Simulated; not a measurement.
**Cs2AgBiBr6: response to strain**

Start from Cs$_{2}$AgBiBr$_{6}$ (space group Fm-3m, No. 225).

Space group Fm-3m (No. 225); a = 10.996 Å, b = 10.996 Å, c = 10.996 Å, α = 90.00°, β = 90.00°, γ = 90.00°

```json
[
 {"atom": "Bi", "site": "4a", "symmetry": "m-3m", "x": "0.0000", "y": "0.0000", "z": "0.0000"},
 {"atom": "Ag", "site": "4b", "symmetry": "m-3m", "x": "0.5000", "y": "0.5000", "z": "0.5000"},
 {"atom": "Cs", "site": "8c", "symmetry": "-43m", "x": "0.2500", "y": "0.2500", "z": "0.2500"},
 {"atom": "Br", "site": "24e", "symmetry": "4m.m", "x": "0.0000", "y": "0.0000", "z": "0.2555"}
]
```
(The calculation used a cell of 10 atoms; values per cell refer to that cell.)

Strains are applied to the cell and any free atomic positions relax.

Calculations: LDA, PAW, 420 eV (no spin-orbit coupling).

```json
[
 {"isotropic strain (%)": "0", "band gap (eV)": "0.94"},
 {"isotropic strain (%)": "0.75", "band gap (eV)": "?"},
 {"isotropic strain (%)": "1.5", "band gap (eV)": "1.01"},
 {"isotropic strain (%)": "2.25", "band gap (eV)": "1.05"},
 {"isotropic strain (%)": "3", "band gap (eV)": "1.08"}
]
```

Question: Fit E_g = E₀ + Dε (ε in %) to the rows shown and predict the withheld row.

Answer: Least squares on the printed values gives E₀ = 0.94 eV, D = 47.2 meV per % of strain (largest residual 0.00 eV); this predicts 0.98 eV, and the run gives 0.98 eV, in agreement.

With Bi present, leaving out spin-orbit coupling can change the band edges. No phonon test of stability was made.
